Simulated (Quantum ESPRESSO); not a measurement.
**How far to go with shifted k-point meshes: ZrB2 (P6mm, 3 atoms in the cell)**

```xyz
3
Lattice="1.5929 -2.7590 0.0000 1.5929 2.7590 0.0000 0.0000 0.0000 3.5476" Properties=species:S:1:pos:R:3 pbc="T T T"
Zr     0.0000     0.0000     0.0500
B      1.5929     0.9197     1.7738
B      1.5929    -0.9197     1.7738
```

Level of theory: PBE, SSSP 1.1.2 precision (PBE) pseudopotentials (plane waves; Quantum ESPRESSO 7.5).

Base settings: ecutwfc = 50 Ry; ecutrho = 400 Ry; occupations = smearing; smearing = fd; degauss = 0.0073499 Ry; potentials = {Zr: Zr_pbe_v1.uspp.F.UPF, B: B_pbe_v1.01.uspp.F.UPF}; K_POINTS = automatic 7 7 6 0 0 0; conv_thr = 1e-10 Ry; mixing_beta = 0.4.

Only quantities that move along the ladder and can be compared are tabulated.

The count of work is k-points × plane waves × bands × iterations; it is no time. 

The starting cell has typed, rounded lattice constants, without a prior relaxation at this level. Its lattice was rescaled by up to half a per cent. One atom was moved a little off its site on purpose.

Steps (K_POINTS): automatic 2 2 2 1 1 1; automatic 3 3 3 1 1 1; automatic 5 5 4 1 1 1; automatic 7 7 5 1 1 1; automatic 8 8 7 1 1 1; automatic 10 10 8 1 1 1; automatic 13 13 10 1 1 1; automatic 15 15 12 1 1 1; automatic 19 19 15 1 1 1; automatic 21 21 16 1 1 1.

**Question.** What is the coarsest K_POINTS that holds the free energy within 1 meV/atom of the last step, with all finer ones?

**Answer.** automatic 7 7 5 1 1 1, at 0.049 of the last step's count of work; the step before is off by 8.0 meV/atom.

**Question.** What is the coarsest K_POINTS that holds the pressure within 0.05 GPa of the last step, with all finer ones?

**Answer.** automatic 7 7 5 1 1 1, at 0.049 of the last step's count of work; the step before is off by 0.13 GPa.

**Question.** What is the coarsest K_POINTS that holds the forces within 0.005 eV/Å of the last step, with all finer ones?

**Answer.** automatic 7 7 5 1 1 1, at 0.049 of the last step's count of work; the step before is off by 0.010 eV/Å.

```csv
K_POINTS,free energy less the last step's (meV/atom),pressure (GPa),largest difference of a force vector from the last step's (eV/Å),count of work / last
automatic 2 2 2 1 1 1,-103.60,-2.81,0.077,0.0022
automatic 3 3 3 1 1 1,27.58,-2.04,0.029,0.0082
automatic 5 5 4 1 1 1,-7.98,-2.75,0.010,0.018
automatic 7 7 5 1 1 1,0.63,-2.58,0.004,0.049
automatic 8 8 7 1 1 1,0.28,-2.60,0.003,0.082
automatic 10 10 8 1 1 1,-0.10,-2.62,0.000,0.12
automatic 13 13 10 1 1 1,0.38,-2.61,0.000,0.25
automatic 15 15 12 1 1 1,0.16,-2.62,0.000,0.40
automatic 19 19 15 1 1 1,-0.01,-2.62,0.000,0.82
automatic 21 21 16 1 1 1,0.00,-2.62,0.000,1.0
```
